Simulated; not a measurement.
System: BaMg2P2 (P-3m1, No. 164, 5 atoms in the cell; start mp-8278). Method: PBEsol (plane waves, PAW).

Numerical settings: plane-wave cutoff 500 eV, 12×12×6 k mesh (along the axes of the cell as run), Fermi–Dirac smearing 0.05 eV, scalar-relativistic PAW data made under PBE.

Cell (relaxed at this level):

```
BaMg2P2
1.0
    4.34227     0.00000     0.00000
   -2.17114     3.76052     0.00000
    0.00000     0.00000     7.50119
Ba Mg P
1 2 2
Cartesian
  0.00000   0.00000   0.00000
  2.17114   1.25351   2.82048
  0.00000   2.50701   4.68070
  2.17114   1.25351   5.44940
  0.00000   2.50701   2.05178
```

What does this level give for the band gap?


- band gap: 1.10 eV (on the SCF k mesh)

Note: the relaxation could not lower the start's symmetry, so the cell can be a saddle point above a distorted one.

Spin–orbit coupling is not included.

Computed values are for the static lattice.

The result took around 100 core-seconds (rough).

A start named mp-… is a Materials Project structure, which need not be a measured phase.
